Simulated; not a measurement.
O on the 1x1 (111) surface of fluorite (cut with top plane F), one in a 2x2 cell, started at the site 'top Ca'

These are r2SCAN, at the PBE geometry and the start's symmetry (plane waves to 500 eV, PAW) values and carry that method's errors.

Model: 37-atom slab, 8.0 Å thick at the start under the adsorbate (thin: gaps and levels are the slab's own), 3x3x1 mesh, Fermi-Dirac 0.01 eV, dipole correction, single point; on the structure that PBE left under its start's symmetry; spin-polarised, ending with about 2.0 μB a cell; orders that need a larger cell were not tried, no spin-orbit, no U, no dispersion correction. The program's check for a lower electronic state was not made.

- adsorption energy against ½ O2(g) at the same level = 2.55 eV
- gap of the slab on its k-mesh = 2.33 eV
- highest filled level below the top vacuum level = 8.35 eV
- change of the step from the bottom to the top vacuum level, against the clean slab = 0.058 eV
- height of the binding atom over the mean of the host atoms within 0.3 Å of the top one = 1.672 Å
- magnetic moment of the cell = 2.00 μB
- nearest host atoms of the binding atom = Ca at 2.48 Å, F at 2.82 Å, F at 2.82 Å

A negative adsorption energy means that the adsorbate is more stable on the surface than in its reference.
